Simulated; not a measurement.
Response to strain in TiSi2

Start from TiSi$_{2}$ (space group Fddd, No. 70; a = 4.806 Å, b = 8.265 Å, c = 8.565 Å). Axes: x, y, z lie along a, b, c of the conventional cell.

Strains are applied to the cell and any free atomic positions relax.

Levels (PAW): PBE (420 eV, scalar-relativistic without spin-orbit coupling); PBEsol (420 eV, no spin-orbit coupling).

The base cell above is that of PBE; each level relaxes its own structures.

```tsv
case	shortest interatomic distance, PBE	shortest interatomic distance, PBEsol
tensor shear ε_xy = −1.95 %	2.527 Å	2.509 Å
tensor shear ε_xz = −0.97 %	2.523 Å	2.506 Å
strain tensor (xx, yy, zz, yz, xz, xy) = (+0.02, +1.02, +0.57, +0.17, +2.14, +1.25) %	2.515 Å	2.499 Å
```

PBE lies above PBEsol in every row, by 0.016 Å to 0.018 Å. They put the cases in the same order.

No phonon test of stability was made. All final runs are without spin polarisation.
